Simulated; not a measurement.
A structure of Li(Nb,Sb)O3 alloy cell Li4Nb3O12Sb (LiNbO3 type start) off equilibrium:

```yaml
crystal:
  lattice:
    - [2.60775, -4.51639, 0.00082]
    - [2.60876, 1.50520, 4.67492]
    - [-5.21660, -3.01240, 4.67505]
  atoms:
    - { symbol: Li, position: [0.00044, 0.43732, 0.71887] }
    - { symbol: Li, position: [0.49922, 0.93483, 0.21853] }
    - { symbol: Li, position: [0.00139, 0.44688, 0.22454] }
    - { symbol: Li, position: [0.49896, 0.95317, 0.72466] }
    - { symbol: Nb, position: [0.99838, 0.99927, 0.99876] }
    - { symbol: Sb, position: [0.50131, 0.51847, 0.51018] }
    - { symbol: Nb, position: [0.99653, 0.01717, 0.49832] }
    - { symbol: Nb, position: [0.50396, 0.49843, 0.00970] }
    - { symbol: O, position: [0.70009, 0.22436, 0.58742] }
    - { symbol: O, position: [0.19165, 0.72251, 0.08222] }
    - { symbol: O, position: [0.18218, 0.34560, 0.45902] }
    - { symbol: O, position: [0.67646, 0.85167, 0.95969] }
    - { symbol: O, position: [0.12418, 0.04051, 0.76415] }
    - { symbol: O, position: [0.62672, 0.54973, 0.26320] }
    - { symbol: O, position: [0.80079, 0.72404, 0.58224] }
    - { symbol: O, position: [0.30611, 0.22203, 0.08395] }
    - { symbol: O, position: [0.31744, 0.84128, 0.45894] }
    - { symbol: O, position: [0.82134, 0.35022, 0.96061] }
    - { symbol: O, position: [0.87486, 0.04580, 0.26399] }
    - { symbol: O, position: [0.37796, 0.53991, 0.76260] }
```

Computed with PBE (plane waves to 420 eV, PAW). No spin–orbit coupling; the runs are not spin-polarised. Its k-point mesh 4×4×3, Fermi–Dirac width 0.01 eV.

What forces act on the atoms (eV/Å, in the order given), and what is the pressure?


```csv
atom,Fx,Fy,Fz
Li1,-0.001,0.017,0.021
Li2,0.008,-0.014,0.004
Li3,-0.036,0.013,0.012
Li4,0.044,-0.015,-0.014
Nb5,-0.005,0.029,-0.285
Sb6,0.041,-0.017,-0.001
Nb7,0.085,0.138,-0.260
Nb8,-0.068,-0.124,-0.323
O9,0.007,-0.175,-0.189
O10,0.193,0.282,0.102
O11,-0.235,0.126,-0.277
O12,0.193,-0.386,0.126
O13,-0.431,-0.015,0.178
O14,0.183,0.168,-0.281
O15,0.424,-0.219,0.300
O16,0.399,0.046,0.127
O17,-0.047,0.463,0.260
O18,-0.218,0.310,0.119
O19,-0.137,-0.349,0.126
O20,-0.399,-0.279,0.256
```

Pressure: -3.67 GPa.
